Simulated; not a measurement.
Worked calculations on one periodic cell of amorphous Si₂₄O₅₁La₂: Si24O51La2, 77 atoms, volume 1170.0 Å³, made by a melt-quench on the CHGNet potential and relaxed with DFT. O atoms were pushed apart under 1.9 Å during the dynamics, to hinder bonds among them. It is a model cell: composition and starting density were chosen by hand, and all elements were melted together. Cycles of charging were run to anneal it. These are PBE, scalar-relativistic without spin-orbit coupling (plane waves to 420 eV, PAW) values and carry that method's errors. Sampling: a 2×2×2 Γ-centred mesh; Fermi-Dirac width 0.02 eV; no spin polarisation. Its volume was held where the quench left it, its shape was free, and it stands at a mean pressure of 0.5 GPa with stress components up to 0.5 GPa; the relaxation ran on the zone centre alone. Its density went from a set 2.51 to 2.51 g/cm³. The cell is small and was quenched far faster than a real film, so it is one sample of the glass.

### Question
Count formal charges (Si +4, O -2, La +3). What does the count lead one to expect at the Fermi level, and what does the calculation give?

### Answer
24 × (+4) + 51 × (-2) + 2 × (+3) = 0. The charges balance, so the anion-derived valence states can be full and a gap can open. On this mesh the highest filled and lowest empty level lie 4.60 eV apart; the lowest empty levels form a dense, nearly flat group, mostly the empty 4f states of La and no defect levels (at the zone centre the more localised edge state sits most on one La atom with neighbours O 2.15 Å, O 2.19 Å, O 2.57 Å, O 2.62 Å, O 2.84 Å, O 2.99 Å).

Four energies for an added electron at PBE on the zone centre alone (charged cells in a uniform background, spin-polarised): neutral at the neutral geometry -56784.774 eV; charged at the neutral geometry -56778.122 eV; charged and relaxed -56778.202 eV; neutral at the charged geometry -56784.521 eV.

### Question
Find the two relaxation energies and their sum, the reorganisation energy.

### Answer
On charging: -56778.122 − (-56778.202) = 0.080 eV. On discharging: -56784.521 − (-56784.774) = 0.253 eV. The sum is 0.333 eV. The carrier's level spreads over 10 of the 77 atoms' worth, so it counts as partly localised, most on one La atom with neighbours O 2.15 Å, O 2.19 Å, O 2.57 Å, O 2.62 Å, O 2.84 Å, O 2.99 Å (neutral geometry). The values are uncorrected: the image energy of a point charge in this cell, 2.84 × 14.40 / (2 × 10.5) = 1.9 eV before screening, is screened by electrons alone at the fixed geometry and by ions too after relaxing, and the carrier can be spread before it relaxes, so each term can be off by up to that value times 1/ε∞, some tenths of an eV. PBE's self-interaction favours spread-out carriers, so a hybrid can localise more.

Four energies for a hole at PBE on the zone centre alone (charged cells in a uniform background, spin-polarised): neutral at the neutral geometry -56784.774 eV; charged at the neutral geometry -56786.530 eV; charged and relaxed -56786.636 eV; neutral at the charged geometry -56784.621 eV.

### Question
Find the two relaxation energies and their sum, the reorganisation energy.

### Answer
On charging: -56786.530 − (-56786.636) = 0.106 eV. On discharging: -56784.621 − (-56784.774) = 0.153 eV. The sum is 0.259 eV. The carrier's level spreads over 12 of the 77 atoms' worth, so it counts as partly localised, most on one O atom with neighbours Si 1.61 Å, La 2.27 Å (neutral geometry). The values are uncorrected: the image energy of a point charge in this cell, 2.84 × 14.40 / (2 × 10.5) = 1.9 eV before screening, is screened by electrons alone at the fixed geometry and by ions too after relaxing, and the carrier can be spread before it relaxes, so each term can be off by up to that value times 1/ε∞, some tenths of an eV. PBE's self-interaction favours spread-out carriers, so a hybrid can localise more.
